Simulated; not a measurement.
Neutral Ti on the S site in monolayer 1H MoS2, relaxed without spin polarisation; whether a magnetic state lies lower isn't tested here. Level of theory: PBE, PAW (plane waves to 420 eV).

The input as run:

Input:
```yaml
crystal:
  lattice:
    - [12.738611623, 0.0, 0.0]
    - [-6.3693058115, 11.0319612744, 0.0]
    - [0.0, 0.0, 20.0]
  atoms:
    - { symbol: Mo, position: [0.0808266828, 0.1623259183, 0.5017947708] }
    - { symbol: Ti, position: [0.1647358626, 0.0867658794, 0.5779965257] }
    - { symbol: S, position: [0.1643471728, 0.0784255256, 0.420575598] }
    - { symbol: Mo, position: [0.082782038, 0.4166132868, 0.499700016] }
    - { symbol: S, position: [0.1695180816, 0.3314833021, 0.5766602572] }
    - { symbol: S, position: [0.1666484526, 0.3332236815, 0.4223109076] }
    - { symbol: Mo, position: [0.0832765377, 0.6667501559, 0.4995567829] }
    - { symbol: S, position: [0.1673309808, 0.583391277, 0.5783286361] }
    - { symbol: S, position: [0.1665950215, 0.5839284991, 0.4220641226] }
    - { symbol: Mo, position: [0.087222575, 0.9184761165, 0.4979047047] }
    - { symbol: S, position: [0.1619062033, 0.8331869563, 0.5784179681] }
    - { symbol: S, position: [0.1660151718, 0.832642947, 0.4217262498] }
    - { symbol: Mo, position: [0.3367578472, 0.1720219228, 0.5002188638] }
    - { symbol: S, position: [0.4215260199, 0.0871982604, 0.5791242151] }
    - { symbol: S, position: [0.4160461709, 0.0834575194, 0.4219593142] }
    - { symbol: Mo, position: [0.3333428109, 0.4167230228, 0.5029998154] }
    - { symbol: S, position: [0.4134529213, 0.33189128, 0.575716444] }
    - { symbol: S, position: [0.4173875968, 0.33341473, 0.4217525689] }
    - { symbol: Mo, position: [0.3328933727, 0.6668957452, 0.4997513929] }
    - { symbol: S, position: [0.4161334863, 0.582663854, 0.5779104448] }
    - { symbol: S, position: [0.4167742243, 0.583875609, 0.4215459619] }
    - { symbol: Mo, position: [0.3284819247, 0.9126643312, 0.4990887054] }
    - { symbol: S, position: [0.416626808, 0.8326077261, 0.5781329097] }
    - { symbol: S, position: [0.4166046165, 0.8326271776, 0.4217374389] }
    - { symbol: Mo, position: [0.5836196934, 0.1669137076, 0.4995838588] }
    - { symbol: S, position: [0.6659865518, 0.082986549, 0.5778859232] }
    - { symbol: S, position: [0.6660913862, 0.0829489015, 0.4215525455] }
    - { symbol: Mo, position: [0.5829346711, 0.4165259158, 0.5003908374] }
    - { symbol: S, position: [0.666899863, 0.332844875, 0.5779408941] }
    - { symbol: S, position: [0.6664369221, 0.3325532612, 0.4219488828] }
    - { symbol: Mo, position: [0.5835407726, 0.6668345973, 0.5004332832] }
    - { symbol: S, position: [0.6669833254, 0.5828554226, 0.5782225983] }
    - { symbol: S, position: [0.6673872852, 0.5834243217, 0.4217427948] }
    - { symbol: Mo, position: [0.5825822886, 0.9165244911, 0.5000937708] }
    - { symbol: S, position: [0.6670126553, 0.8340486815, 0.5783506031] }
    - { symbol: S, position: [0.6673252492, 0.8339003552, 0.4220837889] }
    - { symbol: Mo, position: [0.8340215917, 0.1667324015, 0.4998359146] }
    - { symbol: S, position: [0.9151477232, 0.0822888214, 0.5810092997] }
    - { symbol: S, position: [0.9168653404, 0.0840858412, 0.4217336591] }
    - { symbol: Mo, position: [0.8336337101, 0.4161737671, 0.4999147618] }
    - { symbol: S, position: [0.9160107951, 0.3333110487, 0.5779507947] }
    - { symbol: S, position: [0.9174460493, 0.3339279559, 0.4218401947] }
    - { symbol: Mo, position: [0.8340705742, 0.6673377694, 0.5000029115] }
    - { symbol: S, position: [0.9158970363, 0.5830230204, 0.5782758946] }
    - { symbol: S, position: [0.9161820584, 0.5835970294, 0.4217007685] }
    - { symbol: Mo, position: [0.8319912071, 0.9158112955, 0.502904851] }
    - { symbol: S, position: [0.9200506134, 0.8347254696, 0.5757935811] }
    - { symbol: S, position: [0.9169734546, 0.8335711195, 0.422279091] }
basis:
  ecutwfc: 420
  ecutrho_ratio: 4
  xc_grid: 2
kpoints:
  mp_grid: { grid: [3, 3, 1] }
hamiltonian:
  xc: pbe
  dispersion: none
  pseudopotentials: { kind: paw }
scf:
  n_extra_bands: 16
  occupations: { method: fermi_dirac, width: 0.01 }
relax:
  f_tol: 0.02
  max_steps: 90
checkpoint:
  write: qp0m0.run
  write_every: 1000
output:
  forces: true
```

Output (later SCF tables left out, long numbers rounded):

```
Relaxation: its limit of steps is 90 (relax.max_steps)
WARN dft: RAYON_NUM_THREADS=4 ignored (pool sized by the plan → 4); use --threads N
Pseudopotentials: kind: paw
Pseudopotential: Mo, paw, valence charge 14
Pseudopotential: Ti, paw, valence charge 12
Pseudopotential: S, paw, valence charge 6
Functional definition: PBE
Crystal: 48 atoms, lattice volume = 2810.637 Å³
Basis set: ecut = 420 eV, 55003 PW (Γ), exchange–correlation on 180×180×270 points (8 copies of the dense FFT grid, shifted against one another)
Bands: 227, of which v1, the nominal top of the filled ones, is band 211 counted from 1 (210 counted from 0)
Symmetry: 1 space group operations
Space group: P1 (ITA 1), of the structure as read, at distance tolerance 1.4e-4 Å
k-points: 5 of 9 (time reversal used)
Initial density: superposition of atomic densities (neutral atoms: chi_scale 0, normalization atom), corrected by the library's trained network
Initial wavefunctions: pseudopotential atomic-orbital guess
Eigensolver: davidson
Functional: x = pbe(κ = 0.804, μ = 0.219515), c = pbe(β = 0.066725)
WARN: concurrent solve slots capped 4 → 2 …
SCF iter   1: F=—  HF=-109798.521848 eV  |F-HF|=—  |Δ(HF+E_count)|=         —  Δρ=4.18e-3  dr2=6.44e-1  ethr=1.77e-3  ⟨swp⟩=8.0  Hψ=5022  notcnv=0
all-band conjugate gradients solve this SCF's bands
preconditioner: auto → Resta (q_TF=auto, 1.989 Å⁻¹)
SCF iter   2: F=—  HF=-109798.629601 eV  |F-HF|=—  |Δ(HF+E_count)|=   1.08e-1  Δρ=4.16e-3  dr2=1.07e0  ethr=1.53e-4  ⟨swp⟩=3.4  Hψ=2240  notcnv=0  defer=55
SCF iter   3: F=—  HF=-109798.569560 eV  |F-HF|=—  |Δ(HF+E_count)|=   6.00e-2  Δρ=2.33e-3  dr2=2.23e-1  ethr=1.53e-4  ⟨swp⟩=3.2  Hψ=1872  notcnv=0  defer=55
SCF iter   4: F=—  HF=-109798.578832 eV  |F-HF|=—  |Δ(HF+E_count)|=   9.27e-3  Δρ=1.37e-3  dr2=1.12e-1  ethr=5.29e-5  ⟨swp⟩=4.0  Hψ=2114  notcnv=0  defer=55
SCF iter   5: F=—  HF=-109798.579053 eV  |F-HF|=—  |Δ(HF+E_count)|=   2.21e-4  Δρ=4.44e-4  dr2=6.83e-3  ethr=2.65e-5  ⟨swp⟩=2.6  Hψ=1468  notcnv=0  defer=55
[...]
WARN: concurrent solve slots capped 4 → 2 …
relax step   5: F+E_penalty+E_count = -109799.98876177 eV  Δ(F+E_penalty+E_count) = -3.033e-3 eV  max|allowed force component| = 2.888e-2 eV/Å  Δτ_max = 0.0482 Å  (10 SCF iters, dr2 threshold 6.84e-7 eV, accepted)
WARN: concurrent solve slots capped 4 → 2 …
relax step   6: F+E_penalty+E_count = -109799.98890286 eV  Δ(F+E_penalty+E_count) = -1.411e-4 eV  max|allowed force component| = 1.339e-2 eV/Å  Δτ_max = 0.0065 Å  (8 SCF iters, accepted)
WARN: concurrent solve slots capped 4 → 2 …
relax step   7: F+E_penalty+E_count = -109799.98904655 eV  Δ(F+E_penalty+E_count) = -1.437e-4 eV  max|allowed force component| = 1.481e-2 eV/Å  Δτ_max = 0.0072 Å  (8 SCF iters, accepted)
WARN: concurrent solve slots capped 4 → 2 …
the result that the run told at F = -109799.98904655 eV no longer stands …
relax step   8: F+E_penalty+E_count = -109799.99029081 eV  Δ(F+E_penalty+E_count) = -1.244e-3 eV  max|allowed force component| = 4.352e-2 eV/Å  Δτ_max = 0.0596 Å  (11 SCF iters, accepted)
WARN: concurrent solve slots capped 4 → 2 …
relax step   9: F+E_penalty+E_count = -109799.99455129 eV  Δ(F+E_penalty+E_count) = -4.260e-3 eV  max|allowed force component| = 9.318e-2 eV/Å  Δτ_max = 0.0881 Å  (10 SCF iters, dr2 threshold 1.89e-6 eV, accepted)
WARN: concurrent solve slots capped 4 → 2 …
relax step  10: F+E_penalty+E_count = -109800.00508385 eV  Δ(F+E_penalty+E_count) = -1.053e-2 eV  max|allowed force component| = 2.100e-1 eV/Å  Δτ_max = 0.1732 Å  (10 SCF iters, dr2 threshold 8.68e-6 eV, accepted)
WARN: concurrent solve slots capped 4 → 2 …
relax step  11: F+E_penalty+E_count = -109800.00244353 eV  Δ(F+E_penalty+E_count) = +2.640e-3 eV  max|allowed force component| = 3.118e-1 eV/Å  Δτ_max = 0.1945 Å  (10 SCF iters, dr2 threshold 4.41e-5 eV, rejected (line search))
WARN: concurrent solve slots capped 4 → 2 …
relax step  12: F+E_penalty+E_count = -109800.03055736 eV  Δ(F+E_penalty+E_count) = -2.547e-2 eV  max|allowed force component| = 8.094e-2 eV/Å  Δτ_max = 0.0972 Å  (12 SCF iters, accepted)
WARN: concurrent solve slots capped 4 → 2 …
relax step  13: F+E_penalty+E_count = -109800.03461356 eV  Δ(F+E_penalty+E_count) = -4.056e-3 eV  max|allowed force component| = 2.814e-2 eV/Å  Δτ_max = 0.0492 Å  (10 SCF iters, dr2 threshold 9.73e-7 eV, accepted)
WARN: concurrent solve slots capped 4 → 2 …
relax step  14: F+E_penalty+E_count = -109800.03478084 eV  Δ(F+E_penalty+E_count) = -1.673e-4 eV  max|allowed force component| = 2.066e-2 eV/Å  Δτ_max = 0.0055 Å  (8 SCF iters, accepted)
WARN: concurrent solve slots capped 4 → 2 …
relax step  15: F+E_penalty+E_count = -109800.03471114 eV  Δ(F+E_penalty+E_count) = +6.971e-5 eV  max|allowed force component| = 1.877e-2 eV/Å  Δτ_max = 0.0114 Å  (8 SCF iters, accepted)
WARN: concurrent solve slots capped 4 → 2 …
NSCF: frozen V_eff on 5 k-points
the band table was solved once a step of the walk had ended and its energy, with any forces and stress, was formed, with the checks that follow a solve (5193 …
SCF converged after 8 iterations
Free energy (F): -109800.034711 eV
Harris-Foulkes:  -109800.034711 eV  (|F-HF|=2.87e-8)
Internal energy: -109800.034711 eV  (E = F + TS)
E sigma→0 (E₀):  -109800.034711 eV
Fermi energy:    0.167899 eV
--- Per-component energies (eV) ---
  E_band       = -7355.791112
  E_kinetic    = 10644.446061
  E_local      = -261539.714192  (includes V_loc(G=0)·N_el)
  E_nonlocal   = 3168.461886
  E_hartree    = 124746.987696
  E_xc         = -6047.374932
  E_vxc        = -6501.908955  (∫ρ·V_xc dr)
  E_paw        = -70872.837311  (= ΣΔE_a)
  E_vpaw       = -2621.052061  (= ΣTr[D̂ρ^β])
  E_aug_tail   = 0.000814  (compensation charges beyond the density's cutoff)
  E_ewald      = 90099.995267
  E_smearing   = -0.000000  (= −TS)
  E_closure    = -0.000000  (closes the sum)
  Σ components = -109800.034711   (vs F -109800.034711, Δ=0.00e0)
  [band-id]    e_kinetic+e_local+e_nonlocal+2·e_hartree+e_vxc+e_vpaw+e_augmentation_tail = -7355.791056   (vs E_band -7355.791112, Δ=5.66e-5)
--- Forces (eV/Å), atoms counted from 1 ---
  atom   1  Mo     0.00170283     0.00021346    -0.00135998
  atom   2  Ti    -0.01876990     0.00450679     0.01153372
  atom   3  S      0.00008623    -0.00053241    -0.00123226
  atom   4  Mo     0.00386164     0.00561800    -0.00014366
  atom   5  S     -0.00102322     0.00000993    -0.00139186
  atom   6  S     -0.00109935    -0.00069315    -0.00014240
  atom   7  Mo     0.00266745     0.00284025     0.00160869
  atom   8  S      0.00065234    -0.00148889    -0.00019256
  atom   9  S     -0.00073475    -0.00092915     0.00023017
  atom  10  Mo    -0.00214307     0.00432780    -0.00601806
  atom  11  S      0.00020020    -0.00341179     0.00048831
  atom  12  S      0.00178728    -0.00015550    -0.00195055
  atom  13  Mo     0.00254514    -0.00685628     0.00201355
  atom  14  S      0.00372851     0.00302801    -0.00095179
  atom  15  S      0.00009913     0.00081171     0.00020197
  atom  16  Mo     0.00300771    -0.00232684    -0.00041934
  atom  17  S     -0.00180143     0.00170799    -0.00074458
  atom  18  S      0.00075794     0.00155224    -0.00162888
  atom  19  Mo    -0.00152417     0.00111133     0.00047714
  atom  20  S     -0.00277103     0.00009146    -0.00009809
  atom  21  S      0.00009078     0.00075825     0.00038553
  atom  22  Mo     0.00072665     0.00047001    -0.00221275
  atom  23  S      0.00074573    -0.00069946    -0.00063542
  atom  24  S      0.00143925    -0.00024622     0.00036595
  atom  25  Mo     0.00373689     0.00018247     0.00106132
  atom  26  S      0.00065008    -0.00084114     0.00091234
  atom  27  S      0.00005970     0.00030610     0.00044472
  atom  28  Mo     0.00127253     0.00184908    -0.00108559
  atom  29  S     -0.00080613    -0.00079016     0.00021658
  atom  30  S     -0.00008105    -0.00016222     0.00169143
  atom  31  Mo     0.00235165    -0.00340050    -0.00146348
  atom  32  S     -0.00014224    -0.00004325    -0.00023800
  atom  33  S     -0.00073666     0.00044741     0.00110499
  atom  34  Mo    -0.00146587     0.00259638     0.00036611
  atom  35  S     -0.00150764     0.00064277    -0.00109498
  atom  36  S     -0.00027259    -0.00051219     0.00162858
  atom  37  Mo    -0.00189826    -0.00373230     0.00197386
  atom  38  S      0.01790701    -0.00165305    -0.00179162
  atom  39  S     -0.00073301    -0.00023462     0.00284453
  atom  40  Mo    -0.00185514    -0.00032615    -0.00294011
  atom  41  S      0.00076864    -0.00050410     0.00106567
  atom  42  S     -0.00174454     0.00028885     0.00002019
  atom  43  Mo    -0.00234286    -0.00211928    -0.00197113
  atom  44  S      0.00015086     0.00006388    -0.00028043
  atom  45  S     -0.00073944    -0.00096929     0.00040719
  atom  46  Mo    -0.00212656     0.00253413     0.00012235
  atom  47  S     -0.00104602    -0.00208035    -0.00173299
  atom  48  S     -0.00370684    -0.00127316     0.00048629
  max |Σ_I F_I| component: 7.56e-5 eV/Å
--- Band table (eV; the first three rows and the last of 5) ---
--- Relaxed structure (15 steps of the walk, 14 accepted, 0 SCFs on fresh bases) ---
  F+E_penalty+E_count = -109800.03471114 eV   max|allowed force component| = 1.877e-2 eV/Å
  atoms:
    - { symbol: Mo, position: [0.082072, 0.166552, 0.490844] }
    - { symbol: Ti, position: [0.120418, 0.059889, 0.587764] }
    - { symbol: S, position: [0.167814, 0.083908, 0.414881] }
    - { symbol: Mo, position: [0.084923, 0.416461, 0.500217] }
    - { symbol: S, position: [0.167718, 0.324785, 0.575202] }
    - { symbol: S, position: [0.172556, 0.341468, 0.418406] }
    - { symbol: Mo, position: [0.084947, 0.668418, 0.500204] }
    - { symbol: S, position: [0.167662, 0.583819, 0.578575] }
    - { symbol: S, position: [0.167996, 0.583957, 0.422847] }
    - { symbol: Mo, position: [0.082120, 0.915421, 0.490766] }
    - { symbol: S, position: [0.167778, 0.842959, 0.575165] }
    - { symbol: S, position: [0.172584, 0.830988, 0.418351] }
    - { symbol: Mo, position: [0.326882, 0.163437, 0.498114] }
    - { symbol: S, position: [0.409024, 0.082303, 0.578639] }
    - { symbol: S, position: [0.418278, 0.084478, 0.422242] }
    - { symbol: Mo, position: [0.335413, 0.417211, 0.499448] }
    - { symbol: S, position: [0.409093, 0.326709, 0.578655] }
    - { symbol: S, position: [0.418290, 0.333814, 0.422276] }
    - { symbol: Mo, position: [0.335014, 0.667477, 0.500923] }
    - { symbol: S, position: [0.417257, 0.582712, 0.578745] }
    - { symbol: S, position: [0.419673, 0.585552, 0.422680] }
    - { symbol: Mo, position: [0.335431, 0.918188, 0.499406] }
    - { symbol: S, position: [0.417229, 0.834509, 0.578723] }
    - { symbol: S, position: [0.419667, 0.834048, 0.422662] }
    - { symbol: Mo, position: [0.582619, 0.167169, 0.502318] }
    - { symbol: S, position: [0.668225, 0.084201, 0.579848] }
    - { symbol: S, position: [0.667277, 0.085405, 0.424148] }
    - { symbol: Mo, position: [0.582658, 0.415463, 0.502343] }
    - { symbol: S, position: [0.666754, 0.333356, 0.580637] }
    - { symbol: S, position: [0.667030, 0.333520, 0.424573] }
    - { symbol: Mo, position: [0.584957, 0.667239, 0.501583] }
    - { symbol: S, position: [0.668276, 0.584051, 0.579880] }
    - { symbol: S, position: [0.667331, 0.581878, 0.424176] }
    - { symbol: Mo, position: [0.584944, 0.917681, 0.501565] }
    - { symbol: S, position: [0.670309, 0.835141, 0.578625] }
    - { symbol: S, position: [0.665714, 0.832835, 0.422860] }
    - { symbol: Mo, position: [0.835457, 0.167014, 0.501208] }
    - { symbol: S, position: [0.926970, 0.082708, 0.578177] }
    - { symbol: S, position: [0.909774, 0.080690, 0.418416] }
    - { symbol: Mo, position: [0.834254, 0.417117, 0.502289] }
    - { symbol: S, position: [0.919500, 0.333825, 0.579320] }
    - { symbol: S, position: [0.916761, 0.333615, 0.423532] }
    - { symbol: Mo, position: [0.835511, 0.668478, 0.501241] }
    - { symbol: S, position: [0.919541, 0.585669, 0.579330] }
    - { symbol: S, position: [0.916754, 0.583135, 0.423544] }
    - { symbol: Mo, position: [0.834910, 0.917449, 0.498514] }
    - { symbol: S, position: [0.927191, 0.844453, 0.578176] }
    - { symbol: S, position: [0.909765, 0.829045, 0.418408] }
```
